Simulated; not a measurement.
```
CELL_PARAMETERS angstrom
      4.21475     0.00000     0.00000
      0.00000     5.95575     0.00000
      0.00000     0.00000    35.92716
ATOMIC_POSITIONS crystal
  Ge 0.00000 0.99416 0.00189
  Ge 0.50000 0.23616 0.99762
  Ge 0.50000 0.47115 0.05558
  Ge 0.00000 0.71674 0.05506
  Ge 0.00000 0.97549 0.11083
  Ge 0.50000 0.22181 0.11195
  Ge 0.50000 0.47549 0.16807
  Ge 0.00000 0.72181 0.16695
  Ge 0.00000 0.97115 0.22332
  Ge 0.50000 0.21674 0.22385
  Ge 0.50000 0.49416 0.27701
  Ge 0.00000 0.73616 0.28128
  Zn 0.00000 0.99974 0.33417
  Se 0.50000 0.25747 0.33592
  Zn 0.50000 0.52123 0.39160
  Se 0.00000 0.76049 0.39202
  Zn 0.00000 0.01687 0.44708
  Se 0.50000 0.25864 0.44615
  Zn 0.50000 0.51585 0.50157
  Se 0.00000 0.75794 0.50189
  Zn 0.00000 0.01552 0.55700
  Se 0.50000 0.25779 0.55665
  Zn 0.50000 0.51538 0.61180
  Se 0.00000 0.75757 0.61201
  Zn 0.00000 0.01538 0.66710
  Se 0.50000 0.25757 0.66689
  Zn 0.50000 0.51552 0.72191
  Se 0.00000 0.75779 0.72226
  Zn 0.00000 0.01585 0.77733
  Se 0.50000 0.25794 0.77701
  Zn 0.50000 0.51687 0.83183
  Se 0.00000 0.75864 0.83275
  Zn 0.00000 0.02123 0.88730
  Se 0.50000 0.26049 0.88688
  Zn 0.50000 0.49974 0.94474
  Se 0.00000 0.75747 0.94298
```

Level of theory: PBE (plane waves to 420 eV, PAW). No spin–orbit coupling; PBE gaps are too small against experiment. Its k-point mesh 7×5×1, Fermi–Dirac width 0.01 eV.

Problem. This cell holds two materials in layers. Name them, and give its gap.

Solution. A (110) superlattice of 6 layers of Ge and 12 of ZnSe (both in the zinc blende type), in-plane lattice that of InP; the cell holds Ge12Zn12Se12.
The strain of bulk Ge held on this lattice, in plane and along the normal is +3.46 and +3.37 %, then -1.22 % and the strain of bulk ZnSe held on this lattice, in plane and along the normal is +3.97 and +3.89 %, then -2.37 %. The PBE gap of the superlattice over the mesh and listed points off it is under 0.05 eV.
